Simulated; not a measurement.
**Response to strain in Be**

Base system: Be in the hcp (Mg type) structure (space group P6_3/mmc, No. 194; a = 2.262 Å, c = 3.569 Å; relaxed with 0.1 eV smearing). Axes: x lies along a and z along c of the hexagonal cell.

Strains are applied to the cell and any free atomic positions relax; under biaxial strain the out-of-plane vector relaxes too.

Level of theory: DFT with r2SCAN, PAW potentials and a 500 eV plane-wave cutoff, spin-orbit coupling left out.

Notes on the quantities. energy relative to the base: free energy F; pressure: mean of the normal stresses, compression positive.

```tsv
variant	energy relative to the base	pressure	volume per atom	space group
base	0 meV/atom	0.0 GPa	7.91 Å³	P6_3/mmc (No. 194)
biaxial strain −0.51 %, plane normal [001], relaxed out of plane	–	1.2 GPa	7.83 Å³	P6_3/mmc (No. 194)
biaxial strain +2.38 %, plane normal [001], relaxed out of plane	–	-5.1 GPa	8.28 Å³	P6_3/mmc (No. 194)
isotropic strain −5.21 %	+85 meV/atom	26.1 GPa	6.73 Å³	P6_3/mmc (No. 194)
isotropic strain +2.77 %	+20 meV/atom	-8.9 GPa	8.58 Å³	P6_3/mmc (No. 194)
uniaxial strain ε_yy = −1.75 %	+2.6 meV/atom	2.2 GPa	7.77 Å³	Cmcm (No. 63)
uniaxial strain ε_zz = −0.83 %	+0.7 meV/atom	1.1 GPa	7.84 Å³	P6_3/mmc (No. 194)
tensor shear ε_yz = +0.68 %	+0.8 meV/atom	0.0 GPa	7.91 Å³	C2/m (No. 12)
tensor shear ε_xy = −0.46 %	+0.3 meV/atom	0.0 GPa	7.91 Å³	P2_1/m (No. 11)
tensor shear ε_xy = −0.44 %	+0.3 meV/atom	0.0 GPa	7.91 Å³	P2_1/m (No. 11)
```

Stability against distortions was not tested.
